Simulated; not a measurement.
Consider a 16-atom cell of (Ge,Sn) started in the diamond structure, site fractions Ge 0.062, Sn 0.938, short-range order -0.07 in the first shell of the mixed sites (0 is random, a negative value favours unlike neighbours), space group F-43m at the end, an ordered arrangement that its symmetry holds. Its start:

```yaml
crystal:
  lattice:
    - [0.00000, 6.60143, 6.60143]
    - [6.60143, 0.00000, 6.60143]
    - [6.60143, 6.60143, 0.00000]
  atoms:
    - { symbol: Sn, position: [0.00163, 0.99946, 0.99946] }
    - { symbol: Sn, position: [0.00690, 0.97929, 0.50690] }
    - { symbol: Sn, position: [0.00690, 0.50691, 0.97929] }
    - { symbol: Sn, position: [0.00690, 0.50690, 0.50691] }
    - { symbol: Sn, position: [0.49946, 0.99946, 0.99946] }
    - { symbol: Sn, position: [0.49946, 0.99946, 0.50163] }
    - { symbol: Sn, position: [0.49946, 0.50163, 0.99946] }
    - { symbol: Sn, position: [0.47929, 0.50690, 0.50690] }
    - { symbol: Sn, position: [0.12094, 0.12905, 0.12905] }
    - { symbol: Sn, position: [0.12094, 0.12906, 0.62095] }
    - { symbol: Sn, position: [0.12095, 0.62095, 0.12905] }
    - { symbol: Ge, position: [0.12500, 0.62500, 0.62500] }
    - { symbol: Sn, position: [0.62500, 0.12500, 0.12500] }
    - { symbol: Sn, position: [0.62905, 0.12906, 0.62095] }
    - { symbol: Sn, position: [0.62906, 0.62094, 0.12905] }
    - { symbol: Sn, position: [0.62905, 0.62095, 0.62095] }
```

The mixing enthalpy is taken against the end members in the diamond type, relaxed in the same cell and mesh.

Methods: PBE (plane waves to 420 eV, PAW); HSE06 (plane waves to 420 eV, PAW). Geometries and values that name no level are of the first. Spin–orbit coupling is left out. Its k-point mesh 4×4×4, Fermi–Dirac width 0.01 eV. HSE06 ran on meshes of its own (3×3×3); its edges and gaps are taken over the mesh and over extra points off it, mostly where PBE has its edges.

```json
[
 {"end member": "Ge", "weight": "0.062", "volume per atom (Å³)": "23.89", "PBE gap (eV)": "0.00"},
 {"end member": "Sn", "weight": "0.938", "volume per atom (Å³)": "36.76", "PBE gap (eV)": "0.00"}
]
```

**Question.** Predict the alloy's volume, bond lengths, mixing enthalpy and gap.

**Answer.** 
```
Item                                                                                                    Value
----------------------------------------------------------  -------------------------------------------------
volume per atom                                                                                      35.95 Å³
Sn–Sn bonds                                                      2.873 Å on average, from 2.859 to 2.890 (28)
Ge–Sn bonds                                                       2.762 Å on average, from 2.762 to 2.762 (4)
mixing enthalpy per site of the mixed sublattice                                                       13 meV
departure of the mean lattice parameter from Vegard's line  under 0.15 %, inside the noise of the relaxations
PBE gap over the mesh and listed points off it                                            closed or nearly so
HSE06 gap (3×3×3 mesh)                                                                                 closed
```
